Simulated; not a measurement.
**AlN (model structure, started from the GeS type, Fm-3m, No. 225, 8 atoms in the cell; like a known high-pressure phase)**

Method: PBEsol (PAW).

Run with plane-wave cutoff 520 eV, 8×20×16 k mesh (along the axes of the cell as run), Fermi–Dirac smearing 0.05 eV, scalar-relativistic PAW data made under PBE.

Cell (relaxed at this level):

```cif
data_Al4N4
_chemical_formula_sum 'Al4 N4'
_space_group_name_H-M_alt 'P 1'
_space_group_IT_number 1
_cell_length_a 8.09052
_cell_length_b 2.86043
_cell_length_c 2.86045
_cell_angle_alpha 90.000
_cell_angle_beta 90.000
_cell_angle_gamma 90.000
loop_
_space_group_symop_operation_xyz
  'x, y, z'
loop_
_atom_site_label
_atom_site_type_symbol
_atom_site_fract_x
_atom_site_fract_y
_atom_site_fract_z
_atom_site_occupancy
Al1 Al 0.12500 0.25000 0.25002 1
Al2 Al 0.37500 0.75000 0.75002 1
Al3 Al 0.87500 0.75000 0.74998 1
Al4 Al 0.62500 0.25000 0.24998 1
N1 N 0.87500 0.25000 0.25000 1
N2 N 0.62500 0.75000 0.75000 1
N3 N 0.12500 0.75000 0.75000 1
N4 N 0.37500 0.25000 0.25000 1
```

```json
{
 "band_gap": "4.55 eV (on the SCF k mesh)",
 "bulk modulus B0": "263 GPa"
}
```

Note: the bulk modulus is −V dP/dV from two relaxed cells at ±2 % in volume.

Computed values are for the static lattice.

Computing time: around 13 core-minutes (rough).

A model structure was made by putting elements into a prototype or built by hand; it is no filed structure, need not be a known phase, and can be a saddle point held by its symmetry.

The program is a quantum-chemistry and plane-wave code.
